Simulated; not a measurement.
Start from CoSi (space group P2_13, No. 198; non-magnetic).

```yaml
crystal:
  lattice:
    - [4.43111, 0.00000, 0.00000]
    - [0.00000, 4.43111, 0.00000]
    - [0.00000, 0.00000, 4.43111]
  atoms:
    - { symbol: Co, position: [0.14502, 0.14502, 0.14502] }
    - { symbol: Co, position: [0.64502, 0.35498, 0.85498] }
    - { symbol: Co, position: [0.85498, 0.64502, 0.35498] }
    - { symbol: Co, position: [0.35498, 0.85498, 0.64502] }
    - { symbol: Si, position: [0.84316, 0.84316, 0.84316] }
    - { symbol: Si, position: [0.34316, 0.65684, 0.15684] }
    - { symbol: Si, position: [0.15684, 0.34316, 0.65684] }
    - { symbol: Si, position: [0.65684, 0.15684, 0.34316] }
```

Cartesian axes are those of the cell as printed.

All numbers come from plane-wave PAW DFT at the PBE level (unnamed code 420 eV), no spin-orbit coupling, earlier PAW set.

Strains are applied to the cell and any free atomic positions relax.

One change was made to it. Results:

The energy increases by 8.8 meV/atom; the pressure (mean of the normal stresses, compression positive) goes from zero to 0.4 GPa; the shortest interatomic distance decreases by 0.053 bohr to 4.325 bohr.

Q: Which change produced these results?
A. tensor shear ε_xz = −2.70 %
B. tensor shear ε_yz = −2.32 %
C. uniaxial strain ε_zz = −0.58 %

A: B, tensor shear ε_yz = −2.32 %. For comparison, the energy relative to the base in the other runs: uniaxial strain ε_zz = −0.58 % gives +0.4 meV/atom; tensor shear ε_xz = −2.70 % gives +12 meV/atom.

Whether these cells are dynamically stable was not tested. Starting moments died away, wholly or in part, for the base; another magnetic solution may exist. The final runs are not spin-polarised.
